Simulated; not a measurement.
**Response to strain in PbTe**

Base system: PbTe in the rock salt structure (space group Fm-3m, No. 225).

```yaml
crystal:
  lattice:
    - [0.00000, 3.26715, 3.26715]
    - [3.26715, 0.00000, 3.26715]
    - [3.26715, 3.26715, 0.00000]
  atoms:
    - { symbol: Te, position: [0.50000, 0.50000, 0.50000] }
    - { symbol: Pb, position: [0.00000, 0.00000, 0.00000] }
```

Cartesian axes are those of the cell as printed.

Strains are applied to the cell and any free atomic positions relax; under biaxial strain the out-of-plane vector relaxes too.

The values are results of plane-wave PAW DFT at the r2SCAN level (unnamed code 500 eV), no spin-orbit coupling, not measurements.

Candidates:
(a) biaxial strain +1.67 %, plane normal [111], relaxed out of plane
(b) biaxial strain +1.25 %, plane normal [111], relaxed out of plane
(c) biaxial strain +2.08 %, plane normal [111], relaxed out of plane
(d) biaxial strain +0.42 %, plane normal [111], relaxed out of plane

Notes on the quantities. in-plane stress: mean in-plane stress (compression positive).

Problem. Order them by in-plane stress, lowest first.

Solution. (c) biaxial strain +2.08 %, plane normal [111], relaxed out of plane (-1.2 GPa), (a) biaxial strain +1.67 %, plane normal [111], relaxed out of plane (-1.0 GPa), (b) biaxial strain +1.25 %, plane normal [111], relaxed out of plane (-0.8 GPa), (d) biaxial strain +0.42 %, plane normal [111], relaxed out of plane (-0.3 GPa)

Stability against distortions was not tested.
